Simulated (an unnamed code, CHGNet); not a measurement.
# How the equilibrium volume per atom of α-phase Li3N moves with the method

No measured value is used here.

```csv
level (code),value (Å³/atom)
CHGNet-r²SCAN (CHGNet),10.96
LDA (unnamed code),10.29
PBE (unnamed code),11.05
PBEsol (unnamed code),10.83
PBE-D3(BJ) (unnamed code),10.33
PBE-D4 (unnamed code),10.82
rVV10 (unnamed code),10.99
r²SCAN (unnamed code),10.88
r²SCAN-D4 (unnamed code),10.79
r²SCAN+rVV10 (unnamed code),10.83
HSE06 (unnamed code),10.74
```

Cutoffs and k meshes differ between the levels. The unnamed code's density-functional and Hartree–Fock values are scalar-relativistic unless marked +SOC, with PAW data made under PBE.

Machine-learned potentials (CHGNet-r²SCAN) are trained on DFT data, which may include these solids.

The unnamed code is a program for electronic structure.
